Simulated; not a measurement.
Base system: ZnSe in the zinc blende structure (space group F-43m, No. 216; a = 5.634 Å).

The change: full substitution Zn → Cd; the structure is relaxed again.

Levels (PAW): PBEsol (420 eV, spin-orbit coupling left out); r2SCAN (500 eV, spin-orbit coupling left out).

The geometry is relaxed with PBEsol.

- PBEsol band gap: 0.48 eV
- PBEsol width of the top valence band: 2.25 eV
- PBEsol hole mass: 0.050, 0.66, 0.66 mₑ (at Γ)

Q: What does r2SCAN give at this geometry for the band gap, width of the top valence band and hole mass?

A: The band gap goes up by 0.615 eV (0.48 eV → 1.10 eV); the width of the top valence band is nearly the same (2.25 eV against 2.23 eV); the hole mass (degenerate bands, along [100]) goes from 0.050, 0.66, 0.66 mₑ (at Γ) to 0.10, 0.67, 0.67 mₑ (at Γ).

Single points use the geometry relaxed with PBEsol. Effective masses come from finite differences of ±0.01 Å⁻¹. No phonon test of stability was made.
